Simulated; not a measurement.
## NaI, pressure series

Base system: NaI in the rock salt structure (space group Fm-3m, No. 225; a = 6.402 Å).

Cell and atoms are relaxed at each pressure.

Level of theory: PBEsol, PAW, cutoff 420 eV, no spin-orbit coupling.

```
change            lattice parameter a  band gap    gap character  width of the top valence band
----------------  -------------------  --------  ---------------  -----------------------------
base                          6.402 Å   3.60 eV      direct at Γ                        1.00 eV
pressure −2 GPa               6.797 Å   3.19 eV      direct at Γ                        0.72 eV
pressure −1 GPa               6.552 Å   3.42 eV      direct at Γ                        0.88 eV
pressure 0.3 GPa              6.367 Å   3.64 eV      direct at Γ                        1.03 eV
pressure 0.7 GPa              6.323 Å       ___      direct at Γ                        1.07 eV
pressure 1.5 GPa                  ___   3.81 eV      direct at Γ                        1.15 eV
pressure 3 GPa                6.133 Å   3.99 eV      direct at Γ                        1.27 eV
pressure 5 GPa                6.015 Å   4.20 eV      direct at Γ                        1.41 eV
pressure 7.5 GPa              5.901 Å   4.43 eV      direct at Γ                        1.56 eV
pressure 10 GPa               5.809 Å       ___  indirect, Γ → X                        1.69 eV
```

**Question.** Complete the table.

**Answer.** 
- pressure 0.7 GPa, band gap: 3.70 eV
- pressure 1.5 GPa, lattice parameter a: 6.248 Å
- pressure 10 GPa, band gap: 4.58 eV

With I present, leaving out spin-orbit coupling can change the band edges. Load acts through the strain it causes; cell and atoms are relaxed under it. Whether these cells are dynamically stable was not tested. No other phases were tried under pressure.
